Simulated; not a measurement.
Cost and result by functional for the adsorption energy of OH on the 1x1 (0001) surface of hcp Ru, one in a 2x2 cell, started at the site 'top Ru', in the program (plane waves, PAW). Single points on the PBE structure, on one kind of machine; costs are rough ratios of the slab run's core time (references not counted) to the cheapest single point. r2SCAN's cost holds its higher cutoff (500 against 420 eV). Differences are taken against r2SCAN for comparison alone: no measured value is at hand, so the table doesn't rank accuracy.

Slab: 18 atoms, 6.3 Å thick at the start under the adsorbate (thin: gaps and levels are the slab's own); k 6x6x1, smearing 0.1 eV, dipole-corrected; 8 atoms held, the rest relaxed; no symmetry held; spin-polarised, no spin-orbit, no U, no dispersion correction. The starting moment vanished. At the end it is bonded to 2 Ru. In PBE it is, or lies within 0.03 eV of, the lowest of the starts that converged. These notes are the PBE run's. r2SCAN: The program's check for a lower electronic state was not made. Adsorption energies are against H2O(g) − ½ H2(g). A negative adsorption energy means that the adsorbate is more stable on the surface than in its reference.

```tsv
functional	relative cost	adsorption energy (eV)	less r2SCAN (eV)
RPBE	1	0.10	0.41
r2SCAN	3	-0.31	0.00
PBE (the relaxed run's value)	–	-0.10	0.21
```

The values span 0.41 eV, while the single points' costs differ by a factor of roughly 3. Differences are of unrounded values.

The program is a quantum-chemistry and plane-wave code.
